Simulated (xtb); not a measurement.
xtb 6.7.1, GFN1-xTB: Hf(OtBu)(acac)3, 57 atoms. The geometry is a generated start, not checked to be a minimum at this level.

| Item | Result |
|---|---|
| method | GFN1-xTB |
| --acc | 1 (default) |
| --etemp (K) | 300 (default) |
| detailed input (--input) | none: ANC optimiser, Lindh (1995) Hessian, microcycle=20, maxdispl=1.0, hlow=0.01 (default) |
| basis functions | 174 |
| valence electrons | 152 |

Charge 0 and multiplicity 1 are set for this test and not shown to be the ground state.

The structure is relaxed from this start with --opt LEVEL for the levels crude, sloppy, loose, lax, normal, tight, vtight, extreme, once each. Up to the end of the extreme run atoms move by at most 1.8 Å along an axis.

Q: Which level is enough to come within 1 meV of the tightest end point?

A: tight: 94 cycles against 179, ending 0.78 meV above.

| level | cycles | energy above the extreme run (meV) | gradient norm (eV/Å) |
|---|---|---|---|
| crude | 20 | 38 | 0.39 |
| sloppy | 22 | 33 | 0.10 |
| loose | 31 | 16 | 0.064 |
| lax | 33 | 15 | 0.070 |
| normal | 69 | 2.9 | 0.036 |
| tight | 94 | 0.78 | 0.011 |
| vtight | 144 | 0.13 | 0.010 |
| extreme | 179 | — | 0.0020 |
